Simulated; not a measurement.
Consider Al vacancy in ZrAl3 (Pm-3m), neutral cell. The step: one Al atom jumps into the vacancy from a nearby Al site; the atom moves 2.76 Å along (0.48, -0.48, 0.00) of the unit cell; the moving atom starts with neighbours 2 Al at 2.84, 2 Al at 2.90, 2 Al at 2.93, Al at 2.97; 2 Zr at 2.87, 2 Zr at 2.94 Å and ends with 2 Al at 2.84, 2 Al at 2.90, 2 Al at 2.94, Al at 2.97; 2 Zr at 2.87, 2 Zr at 2.94 Å. DFT values are from the program (plane-wave PAW, 420 eV unless said) in a cell of 32 host sites, spin-restricted, static, with no finite-size correction. The host's phase is taken as given; its stability against other phases was not computed. Forms of the defect that were not tried may lie lower. For the PBE band: the saddle point's order was not checked, and it lies on a symmetry element of the cell, where a band can be held.

```csv
Level,Forward barrier (eV),Cost of the band or of the saddle's single point
"CHGNet universal potential (has no charge state), its own band",0.18,-
"PBE, a 2×2×2 k-point mesh shifted by half a step, band relaxed",0.82,roughly 13 core-minutes
"PBE, a 4×4×4 k-point mesh shifted by half a step, same geometries",0.89,about 3 core-minutes (a rough figure)
"r2SCAN at 500 eV, a 2×2×2 k-point mesh shifted by half a step, same geometries",?,roughly 70 core-seconds
```

### Question
Fill in the missing entries.

### Answer

- r2SCAN at 500 eV, a 2×2×2 k-point mesh shifted by half a step, same geometries, Forward barrier (eV): 0.88

The program is an electronic-structure code.
